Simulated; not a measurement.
# A computed series for SiC: response to strain

The reference is SiC in the wurtzite structure (space group P6_3mc, No. 186; a = 3.092 Å, c = 5.074 Å). Axes: x lies along a and z along c of the hexagonal cell.

Strains are applied to the cell and any free atomic positions relax; under biaxial strain the out-of-plane vector relaxes too.

The values are results of PBE (plane waves to 420 eV, PAW, spin-orbit coupling left out), not measurements.

Notes on the quantities. in-plane stress: mean in-plane stress (compression positive).

```json
[
 {"change": "base", "band gap": "2.31 eV", "in-plane stress": "–", "electron mass": "0.27 mₑ along c, 0.44 mₑ across (at K)"},
 {"change": "biaxial strain −3.00 %, plane normal [001], relaxed out of plane", "band gap": "1.89 eV", "in-plane stress": "…", "electron mass": "0.27 mₑ out of plane, 0.42 mₑ in plane (at K)"},
 {"change": "biaxial strain −2.40 %, plane normal [001], relaxed out of plane", "band gap": "1.98 eV", "in-plane stress": "+15.5 GPa", "electron mass": "0.27 mₑ out of plane, 0.43 mₑ in plane (at K)"},
 {"change": "biaxial strain −1.80 %, plane normal [001], relaxed out of plane", "band gap": "2.07 eV", "in-plane stress": "+11.3 GPa", "electron mass": "0.27 mₑ out of plane, 0.43 mₑ in plane (at K)"},
 {"change": "biaxial strain −1.20 %, plane normal [001], relaxed out of plane", "band gap": "2.15 eV", "in-plane stress": "+7.4 GPa", "electron mass": "0.27 mₑ out of plane, 0.43 mₑ in plane (at K)"},
 {"change": "biaxial strain −0.60 %, plane normal [001], relaxed out of plane", "band gap": "2.23 eV", "in-plane stress": "…", "electron mass": "0.27 mₑ out of plane, 0.46 mₑ in plane (at K)"}
]
```

What belongs in the blanks?


- biaxial strain −3.00 %, plane normal [001], relaxed out of plane, in-plane stress: +19.8 GPa
- biaxial strain −0.60 %, plane normal [001], relaxed out of plane, in-plane stress: +3.6 GPa

Masses are band curvatures over ±0.01 Å⁻¹ around the edge. The in-plane masses scatter numerically by a few hundredths of mₑ (the 0.46 mₑ at −0.60 % stands out), so their small differences show no trend with strain. Whether these cells are dynamically stable was not tested.

The program is an electronic-structure code.
